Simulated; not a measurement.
# WS2: stacking variants

Take WS$_{2}$ in the 2H-MoS2 type structure (space group P6_3/mmc, No. 194) as the base.

```
CELL_PARAMETERS angstrom
      3.16997     0.00000     0.00000
     -1.58498     2.74527     0.00000
      0.00000     0.00000    12.49180
ATOMIC_POSITIONS crystal
  W  0.33333 0.66667 0.25000
  W  0.66667 0.33333 0.75000
  S  0.33333 0.66667 0.62490
  S  0.66667 0.33333 0.12490
  S  0.66667 0.33333 0.37510
  S  0.33333 0.66667 0.87510
```

Each stacking is fully relaxed; shifts [u, v] are in units of the layer's in-plane vectors (at 120° in hexagonal layers), while a₁, a₂ are such vectors taken at 60°.

The values are results of r2SCAN+rVV10, PAW, 500 eV (no spin-orbit coupling), not measurements.

Notes on the quantities. gap character: in this cell's own zone, which can be folded; energy relative to the base: σ→0.

```json
[
 {"case": "base", "volume per atom": "18.12 Å³", "gap character": "indirect, Γ → K–Γ (47 % along)", "band gap": "1.13 eV", "energy relative to the base": "0 meV/atom"},
 {"case": "one layer a cell, next layer shifted by (a₁+a₂)/3, start R3m", "volume per atom": "18.12 Å³", "gap character": "indirect, T → Γ–S₀ (50 % along)", "band gap": "1.16 eV", "energy relative to the base": "+1 meV/atom"},
 {"case": "two layers a cell, second turned by 180° and shifted by 2(a₁+a₂)/3, start P6_3/mmc", "volume per atom": "18.34 Å³", "gap character": "indirect, Γ → K–Γ (47 % along)", "band gap": "1.22 eV", "energy relative to the base": "+6 meV/atom"},
 {"case": "two layers a cell, second turned by 180° and shifted by (a₁+a₂)/3, start P6_3/mmc", "volume per atom": "19.72 Å³", "gap character": "–", "band gap": "1.48 eV", "energy relative to the base": "+24 meV/atom"},
 {"case": "one layer a cell, next layer shifted by [0, 0], start P-6m2", "volume per atom": "19.80 Å³", "gap character": "indirect, A → k = (0.167, 0.167, 0) in the run's primitive reciprocal basis", "band gap": "1.49 eV", "energy relative to the base": "+24 meV/atom"},
 {"case": "two layers a cell, second shifted by (a₁+a₂)/3, start P-6m2", "volume per atom": "18.12 Å³", "gap character": "indirect, Γ → K–Γ (47 % along)", "band gap": "1.16 eV", "energy relative to the base": "+1 meV/atom"},
 {"case": "two layers a cell, second turned by 180° and shifted by [0, 0], start P6_3/mmc", "volume per atom": "18.12 Å³", "gap character": "indirect, Γ → K–Γ (47 % along)", "band gap": "1.13 eV", "energy relative to the base": "0 meV/atom"}
]
```

Spin-orbit coupling is missing from the scalar runs, and it is large for W. Each relaxation kept the symmetry of its starting cell; stability was not tested. Labels are those of the standard path for the cell's own space group.
